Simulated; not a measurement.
## zinc-blende BAs: the defect V_B

Computed with PBE, PAW (plane waves to 420 eV). A 2×2×2 supercell of 64 sites was used; the energies come from a 2×2×2 shifted sampling of its zone. Site at the start: the B site. These values are not converged in cell size to better than tenths of an eV. The semilocal functional narrows the gap, so deep levels can fall outside it. Spin–orbit coupling is left out. Each state is the lowest found from its start. Only charge +1 was started from two different moments. The other charges had one start each, so their 0.00 eV compares with no other spin state; high-spin states of the neutral and −1 vacancy weren't tried and could lie lower.

```json
[
 {"charge": "+1", "moment (μB)": "0.0", "largest move off a lattice site (Å)": "0.01", "above the lowest spin state (eV)": "0.00"},
 {"charge": "+1", "moment (μB)": "not spin-polarised", "largest move off a lattice site (Å)": "0.01", "above the lowest spin state (eV)": "0.00"},
 {"charge": "0", "moment (μB)": "1.0", "largest move off a lattice site (Å)": "0.04", "above the lowest spin state (eV)": "0.00"},
 {"charge": "−1", "moment (μB)": "not spin-polarised", "largest move off a lattice site (Å)": "0.09", "above the lowest spin state (eV)": "0.00"},
 {"charge": "−2", "moment (μB)": "1.0", "largest move off a lattice site (Å)": "0.09", "above the lowest spin state (eV)": "0.00"},
 {"charge": "−3", "moment (μB)": "not spin-polarised", "largest move off a lattice site (Å)": "0.12", "above the lowest spin state (eV)": "0.00"}
]
```

Starting moments that weren't kept: charge +1 began with 2 μB and ended with 0.0.

All states together cost roughly 2.5 core-hours.
